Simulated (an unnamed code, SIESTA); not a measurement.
**Ta2Co (I4/mcm, 6 atoms in the cell) computed with different codes at matched settings**

Self-consistent single point.

```xyz
6
Lattice="-3.0421 3.0421 2.4828 3.0421 -3.0421 2.4828 3.0421 3.0421 -2.4828" Properties=species:S:1:pos:R:3 pbc="T T T"
Ta     4.0238     0.9817     0.0000
Ta    -0.9817     2.0604     2.4828
Ta     2.0604     0.9817     2.4828
Ta     0.9817     2.0604     0.0000
Co     0.0000     0.0000     3.7241
Co     0.0000     0.0000     1.2414
```

Shared settings, as the unnamed code writes them: kpoints.mp_grid.grid = 6 6 6; magnetization.spin_orbit = true; scf.occupations.method = fermi_dirac; scf.occupations.width = 0.1 eV. Potentials and cutoffs stand in the table.

```
code                                                                                                                                                               model  pressure (GPa)  largest force (eV/Å)       cutoff
------  ----------------------------------------------------------------------------------------------------------------------------------------------------------------  --------------  --------------------  -----------
SIESTA  GGA PBEsol with spin-orbit coupling, numerical atomic orbitals DZP, PseudoDojo PBEsol fully relativistic norm-conserving potentials (rewritten from UPF to PSML)               –                 0.063  grid 300 Ry
unnamed                                                                                                 PBEsol with spin-orbit coupling, default PAW files made with PBE           -3.98                 0.016      default
```

A dash marks a value that a program does not give, or that is left out as unsure.

SIESTA uses small atom-centred bases, whose incompleteness enters pressures, forces and empty levels differently from a plane-wave cutoff.

The starting cell comes from a database of computed structures (which also holds hypothetical and non-ambient phases and stackings), without a prior relaxation at this level.

Keys are those of the unnamed code.
